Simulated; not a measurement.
Consider this model of liquid or glassy (it is in mid-quench) Si72O150H12. The frame is taken from the quench, at a set temperature of 1440 K (mean kinetic temperature of the ramp that ends there 1679 K), run with the CHGNet potential and a short-range wall. O atoms were pushed apart under 1.9 Å during the dynamics, to hinder bonds among them. The volume is set by the preparation, not predicted. It is a model cell: composition and starting density were chosen by hand, and all elements were melted together. The stretch lasted under a few ps.

```yaml
crystal:
  lattice:
    - [15.06149, 0.00000, 0.00000]
    - [0.00000, 15.06149, 0.00000]
    - [0.00000, 0.00000, 15.06149]
  atoms:
    - { symbol: Si, position: [0.73006, 0.03467, 0.36710] }
    - { symbol: Si, position: [0.38004, 0.81725, 0.65232] }
    - { symbol: Si, position: [0.62693, 0.45801, 0.44873] }
    - { symbol: Si, position: [0.92340, 0.54321, 0.39403] }
    - { symbol: Si, position: [0.06974, 0.59987, 0.51374] }
    - { symbol: Si, position: [0.53063, 0.31949, 0.72456] }
    - { symbol: Si, position: [0.09671, 0.13758, 0.59870] }
    - { symbol: Si, position: [0.10945, 0.32612, 0.90098] }
    - { symbol: Si, position: [0.83664, 0.29968, 0.21182] }
    - { symbol: Si, position: [0.47935, 0.57232, 0.24762] }
    - { symbol: Si, position: [0.64560, 0.06462, 0.65092] }
    - { symbol: Si, position: [0.81258, 0.18420, 0.48944] }
    - { symbol: Si, position: [0.53900, 0.63783, 0.94114] }
    - { symbol: Si, position: [0.84140, 0.11793, 0.94911] }
    - { symbol: Si, position: [0.82700, 0.69822, 0.83349] }
    - { symbol: Si, position: [0.42755, 0.25837, 0.45916] }
    - { symbol: Si, position: [0.71592, 0.37011, 0.78185] }
    - { symbol: Si, position: [0.29044, 0.21816, 0.61946] }
    - { symbol: Si, position: [0.08431, 0.14809, 0.39468] }
    - { symbol: Si, position: [0.00067, 0.81450, 0.35508] }
    - { symbol: Si, position: [0.28373, 0.61628, 0.25754] }
    - { symbol: Si, position: [0.05030, 0.79289, 0.99399] }
    - { symbol: Si, position: [0.25233, 0.59203, 0.96289] }
    - { symbol: Si, position: [0.09726, 0.09345, 0.12939] }
    - { symbol: Si, position: [0.21794, 0.38053, 0.73427] }
    - { symbol: Si, position: [0.46905, 0.77926, 0.30555] }
    - { symbol: Si, position: [0.95295, 0.26093, 0.64191] }
    - { symbol: Si, position: [0.79537, 0.95426, 0.17610] }
    - { symbol: Si, position: [0.69124, 0.75191, 0.97351] }
    - { symbol: Si, position: [0.94928, 0.55242, 0.19232] }
    - { symbol: Si, position: [0.51167, 0.01123, 0.86271] }
    - { symbol: Si, position: [0.61581, 0.86723, 0.43365] }
    - { symbol: Si, position: [0.81308, 0.50184, 0.78892] }
    - { symbol: Si, position: [0.94692, 0.97455, 0.04632] }
    - { symbol: Si, position: [0.95232, 0.47475, 0.92126] }
    - { symbol: Si, position: [0.19445, 0.78505, 0.30785] }
    - { symbol: Si, position: [0.29958, 0.05090, 0.08844] }
    - { symbol: Si, position: [0.54395, 0.79014, 0.05705] }
    - { symbol: Si, position: [0.43609, 0.46069, 0.42367] }
    - { symbol: Si, position: [0.91482, 0.85087, 0.72152] }
    - { symbol: Si, position: [0.58066, 0.12495, 0.26160] }
    - { symbol: Si, position: [0.95642, 0.75128, 0.54943] }
    - { symbol: Si, position: [0.35035, 0.21699, 0.16259] }
    - { symbol: Si, position: [0.06113, 0.42345, 0.60496] }
    - { symbol: Si, position: [0.96811, 0.19760, 0.82745] }
    - { symbol: Si, position: [0.15063, 0.50659, 0.12923] }
    - { symbol: Si, position: [0.38632, 0.88177, 0.15595] }
    - { symbol: Si, position: [0.56929, 0.88348, 0.60634] }
    - { symbol: Si, position: [0.61543, 0.44113, 0.14777] }
    - { symbol: Si, position: [0.48008, 0.65453, 0.72988] }
    - { symbol: Si, position: [0.39544, 0.47161, 0.76078] }
    - { symbol: Si, position: [0.70558, 0.76856, 0.15501] }
    - { symbol: Si, position: [0.27720, 0.58207, 0.46825] }
    - { symbol: Si, position: [0.05229, 0.01001, 0.76061] }
    - { symbol: Si, position: [0.81247, 0.44800, 0.07669] }
    - { symbol: Si, position: [0.84680, 0.68866, 0.29870] }
    - { symbol: Si, position: [0.32647, 0.95398, 0.92044] }
    - { symbol: Si, position: [0.71275, 0.15481, 0.77051] }
    - { symbol: Si, position: [0.69814, 0.41917, 0.31417] }
    - { symbol: Si, position: [0.32912, 0.75469, 0.46418] }
    - { symbol: Si, position: [0.36472, 0.08558, 0.77168] }
    - { symbol: Si, position: [0.73598, 0.13729, 0.11437] }
    - { symbol: Si, position: [0.43754, 0.14810, 0.29864] }
    - { symbol: Si, position: [0.42916, 0.48875, 0.95720] }
    - { symbol: Si, position: [0.60601, 0.21851, 0.55157] }
    - { symbol: Si, position: [0.11192, 0.96800, 0.30043] }
    - { symbol: Si, position: [0.45854, 0.33088, 0.04817] }
    - { symbol: Si, position: [0.94403, 0.22265, 0.35061] }
    - { symbol: Si, position: [0.25017, 0.80348, 0.01132] }
    - { symbol: Si, position: [0.99018, 0.65729, 0.94789] }
    - { symbol: Si, position: [0.15993, 0.28575, 0.09836] }
    - { symbol: Si, position: [0.46938, 0.18938, 0.88529] }
    - { symbol: O, position: [0.40286, 0.34725, 0.40569] }
    - { symbol: O, position: [0.27912, 0.58510, 0.35834] }
    - { symbol: O, position: [0.87263, 0.53419, 0.12518] }
    - { symbol: O, position: [0.90674, 0.77735, 0.33748] }
    - { symbol: O, position: [0.82794, 0.90622, 0.73883] }
    - { symbol: O, position: [0.60967, 0.81697, 0.97310] }
    - { symbol: O, position: [0.15136, 0.39749, 0.12771] }
    - { symbol: O, position: [0.35088, 0.57009, 0.97671] }
    - { symbol: O, position: [0.43869, 0.96511, 0.92829] }
    - { symbol: O, position: [0.09311, 0.04532, 0.65606] }
    - { symbol: O, position: [0.78949, 0.19765, 0.18618] }
    - { symbol: O, position: [0.46533, 0.87912, 0.66153] }
    - { symbol: O, position: [0.64599, 0.66254, 0.94314] }
    - { symbol: O, position: [0.07360, 0.02619, 0.21094] }
    - { symbol: O, position: [0.10764, 0.38308, 0.52243] }
    - { symbol: O, position: [0.63695, 0.14622, 0.16747] }
    - { symbol: O, position: [0.19812, 0.17897, 0.58462] }
    - { symbol: O, position: [0.55874, 0.61796, 0.67310] }
    - { symbol: O, position: [0.03225, 0.52571, 0.58204] }
    - { symbol: O, position: [0.37628, 0.14415, 0.86257] }
    - { symbol: O, position: [0.59237, 0.10655, 0.56487] }
    - { symbol: O, position: [0.40294, 0.57859, 0.74197] }
    - { symbol: O, position: [0.17268, 0.58747, 0.50620] }
    - { symbol: O, position: [0.14991, 0.05727, 0.35367] }
    - { symbol: O, position: [0.25192, 0.69931, 0.01148] }
    - { symbol: O, position: [0.54586, 0.53416, 0.17074] }
    - { symbol: O, position: [0.29128, 0.82336, 0.71211] }
    - { symbol: O, position: [0.19503, 0.55475, 0.03516] }
    - { symbol: O, position: [0.78482, 0.11812, 0.85117] }
    - { symbol: O, position: [0.34802, 0.98843, 0.16707] }
    - { symbol: O, position: [0.75889, 0.73731, 0.06547] }
    - { symbol: O, position: [0.61763, 0.09797, 0.75408] }
    - { symbol: O, position: [0.72675, 0.25621, 0.78209] }
    - { symbol: O, position: [0.13639, 0.01840, 0.83326] }
    - { symbol: O, position: [0.31803, 0.66599, 0.51560] }
    - { symbol: O, position: [0.77859, 0.98869, 0.28355] }
    - { symbol: O, position: [0.23860, 0.78387, 0.41828] }
    - { symbol: O, position: [0.39429, 0.41324, 0.03030] }
    - { symbol: O, position: [0.04829, 0.53407, 0.15133] }
    - { symbol: O, position: [0.46908, 0.41044, 0.70163] }
    - { symbol: O, position: [0.03600, 0.03148, 0.05202] }
    - { symbol: O, position: [0.22894, 0.62592, 0.86172] }
    - { symbol: O, position: [0.47078, 0.27713, 0.96257] }
    - { symbol: O, position: [0.49270, 0.69798, 0.02290] }
    - { symbol: O, position: [0.89252, 0.94069, 0.13185] }
    - { symbol: O, position: [0.71418, 0.22745, 0.52725] }
    - { symbol: O, position: [0.87417, 0.45724, 0.98764] }
    - { symbol: O, position: [0.52562, 0.53423, 0.95785] }
    - { symbol: O, position: [0.85863, 0.62945, 0.38183] }
    - { symbol: O, position: [0.68988, 0.78936, 0.46356] }
    - { symbol: O, position: [0.48289, 0.05704, 0.24176] }
    - { symbol: O, position: [0.40937, 0.74284, 0.38518] }
    - { symbol: O, position: [0.42603, 0.44935, 0.86559] }
    - { symbol: O, position: [0.92321, 0.26241, 0.26127] }
    - { symbol: O, position: [0.74154, 0.44699, 0.86512] }
    - { symbol: O, position: [0.79794, 0.61055, 0.78280] }
    - { symbol: O, position: [0.35310, 0.81690, 0.55099] }
    - { symbol: O, position: [0.01178, 0.55786, 0.93243] }
    - { symbol: O, position: [0.62040, 0.96014, 0.64891] }
    - { symbol: O, position: [0.34843, 0.48971, 0.48948] }
    - { symbol: O, position: [0.46097, 0.03448, 0.76948] }
    - { symbol: O, position: [0.89172, 0.20610, 0.55703] }
    - { symbol: O, position: [0.00366, 0.91595, 0.76357] }
    - { symbol: O, position: [0.28957, 0.02342, 0.98555] }
    - { symbol: O, position: [0.72667, 0.88031, 0.15114] }
    - { symbol: O, position: [0.79256, 0.37398, 0.27613] }
    - { symbol: O, position: [0.37906, 0.58622, 0.21577] }
    - { symbol: O, position: [0.79668, 0.07462, 0.44817] }
    - { symbol: O, position: [0.29748, 0.46227, 0.72844] }
    - { symbol: O, position: [0.65301, 0.11327, 0.34102] }
    - { symbol: O, position: [0.88403, 0.64388, 0.91970] }
    - { symbol: O, position: [0.24974, 0.29097, 0.69313] }
    - { symbol: O, position: [0.07372, 0.16347, 0.50104] }
    - { symbol: O, position: [0.04714, 0.73477, 0.89376] }
    - { symbol: O, position: [0.90604, 0.24099, 0.73601] }
    - { symbol: O, position: [0.70671, 0.45212, 0.08523] }
    - { symbol: O, position: [0.41167, 0.15333, 0.41674] }
    - { symbol: O, position: [0.50450, 0.68151, 0.27364] }
    - { symbol: O, position: [0.02650, 0.58055, 0.40968] }
    - { symbol: O, position: [0.75416, 0.72606, 0.24383] }
    - { symbol: O, position: [0.20208, 0.08783, 0.10806] }
    - { symbol: O, position: [0.89220, 0.45193, 0.46056] }
    - { symbol: O, position: [0.91874, 0.82757, 0.60805] }
    - { symbol: O, position: [0.92583, 0.65807, 0.22589] }
    - { symbol: O, position: [0.20555, 0.89093, 0.28194] }
    - { symbol: O, position: [0.25040, 0.26411, 0.15227] }
    - { symbol: O, position: [0.98838, 0.09482, 0.81159] }
    - { symbol: O, position: [0.14839, 0.84144, 0.00523] }
    - { symbol: O, position: [0.09377, 0.75486, 0.33987] }
    - { symbol: O, position: [0.59639, 0.75658, 0.14840] }
    - { symbol: O, position: [0.05284, 0.25920, 0.36444] }
    - { symbol: O, position: [0.30069, 0.85393, 0.92759] }
    - { symbol: O, position: [0.66177, 0.35274, 0.41355] }
    - { symbol: O, position: [0.21197, 0.54738, 0.20835] }
    - { symbol: O, position: [0.41453, 0.85833, 0.26511] }
    - { symbol: O, position: [0.52468, 0.26068, 0.49408] }
    - { symbol: O, position: [0.05329, 0.25564, 0.85550] }
    - { symbol: O, position: [0.52317, 0.45629, 0.47675] }
    - { symbol: O, position: [0.34349, 0.14276, 0.68451] }
    - { symbol: O, position: [0.84482, 0.24305, 0.40294] }
    - { symbol: O, position: [0.59309, 0.94405, 0.84108] }
    - { symbol: O, position: [0.36089, 0.25464, 0.54717] }
    - { symbol: O, position: [0.66884, 0.52716, 0.51736] }
    - { symbol: O, position: [0.30567, 0.83795, 0.09228] }
    - { symbol: O, position: [0.25471, 0.72347, 0.24431] }
    - { symbol: O, position: [0.84518, 0.35028, 0.11251] }
    - { symbol: O, position: [0.44923, 0.51704, 0.33744] }
    - { symbol: O, position: [0.62982, 0.39253, 0.23300] }
    - { symbol: O, position: [0.88610, 0.01952, 0.96854] }
    - { symbol: O, position: [0.96150, 0.87001, 0.99719] }
    - { symbol: O, position: [0.92155, 0.47783, 0.81376] }
    - { symbol: O, position: [0.15729, 0.29966, 0.99094] }
    - { symbol: O, position: [0.86545, 0.68064, 0.56651] }
    - { symbol: O, position: [0.04396, 0.20429, 0.65550] }
    - { symbol: O, position: [0.18424, 0.36419, 0.83440] }
    - { symbol: O, position: [0.07695, 0.21079, 0.12668] }
    - { symbol: O, position: [0.02673, 0.38398, 0.93078] }
    - { symbol: O, position: [0.30922, 0.01027, 0.82461] }
    - { symbol: O, position: [0.76940, 0.03671, 0.11767] }
    - { symbol: O, position: [0.91338, 0.19571, 0.92525] }
    - { symbol: O, position: [0.36686, 0.13781, 0.08807] }
    - { symbol: O, position: [0.13341, 0.42231, 0.68320] }
    - { symbol: O, position: [0.54356, 0.90492, 0.50391] }
    - { symbol: O, position: [0.67796, 0.51254, 0.36409] }
    - { symbol: O, position: [0.75657, 0.16068, 0.01392] }
    - { symbol: O, position: [0.97479, 0.11838, 0.37682] }
    - { symbol: O, position: [0.52791, 0.21109, 0.29484] }
    - { symbol: O, position: [0.02614, 0.89746, 0.29595] }
    - { symbol: O, position: [0.43730, 0.73146, 0.66683] }
    - { symbol: O, position: [0.96633, 0.37019, 0.61975] }
    - { symbol: O, position: [0.48139, 0.87243, 0.09285] }
    - { symbol: O, position: [0.48559, 0.24280, 0.78539] }
    - { symbol: O, position: [0.98953, 0.80824, 0.46449] }
    - { symbol: O, position: [0.04140, 0.69005, 0.56787] }
    - { symbol: O, position: [0.55683, 0.84632, 0.34310] }
    - { symbol: O, position: [0.77302, 0.43157, 0.70808] }
    - { symbol: O, position: [0.43634, 0.28097, 0.14705] }
    - { symbol: O, position: [0.61069, 0.37210, 0.78605] }
    - { symbol: O, position: [0.73799, 0.12119, 0.66803] }
    - { symbol: O, position: [0.89131, 0.74866, 0.76068] }
    - { symbol: O, position: [0.33475, 0.16581, 0.25210] }
    - { symbol: O, position: [0.59728, 0.27615, 0.64671] }
    - { symbol: O, position: [0.94500, 0.49277, 0.28765] }
    - { symbol: O, position: [0.00779, 0.70684, 0.04660] }
    - { symbol: O, position: [0.76773, 0.77625, 0.89958] }
    - { symbol: O, position: [0.53051, 0.09972, 0.92514] }
    - { symbol: O, position: [0.50774, 0.67755, 0.83314] }
    - { symbol: O, position: [0.68029, 0.95512, 0.42816] }
    - { symbol: O, position: [0.61632, 0.78989, 0.62908] }
    - { symbol: O, position: [0.55615, 0.37957, 0.07551] }
    - { symbol: H, position: [0.11551, 0.04946, 0.87966] }
    - { symbol: H, position: [0.58659, 0.55736, 0.67181] }
    - { symbol: H, position: [0.82635, 0.65581, 0.51508] }
    - { symbol: H, position: [0.65982, 0.59875, 0.50624] }
    - { symbol: H, position: [0.60036, 0.74645, 0.66836] }
    - { symbol: H, position: [0.85261, 0.42833, 0.42342] }
    - { symbol: H, position: [0.11415, 0.34973, 0.45892] }
    - { symbol: H, position: [0.74358, 0.79492, 0.49960] }
    - { symbol: H, position: [0.80444, 0.93024, 0.79853] }
    - { symbol: H, position: [0.28077, 0.65156, 0.83575] }
    - { symbol: H, position: [0.56915, 0.91419, 0.78800] }
    - { symbol: H, position: [0.28264, 0.81251, 0.77424] }
```

Method: PBE, scalar-relativistic without spin-orbit coupling (plane waves to 420 eV, PAW). Sampling: the zone centre alone; Fermi-Dirac width 0.1 eV; no spin polarisation.

Question: What static pressure (without the ions' kinetic part) does the frame have on this sampling and cutoff?

Answer: -0.76 GPa

Question: Which atoms bear the largest forces, and how large is the r.m.s. force component?

Answer: Si49 (9.10 eV/Å along [-0.45, 0.23, -0.86]), O100 (7.53 eV/Å along [-0.63, -0.57, 0.52]), Si56 (7.38 eV/Å along [0.33, 0.68, -0.66]), Si57 (7.34 eV/Å along [0.62, 0.36, -0.70]), Si39 (7.03 eV/Å along [-0.87, -0.47, 0.13]), Si23 (6.89 eV/Å along [0.03, 0.97, -0.23]), O87 (6.70 eV/Å along [0.34, -0.44, -0.83]), O154 (6.54 eV/Å along [0.57, 0.80, 0.18]). The r.m.s. component is 1.94 eV/Å.
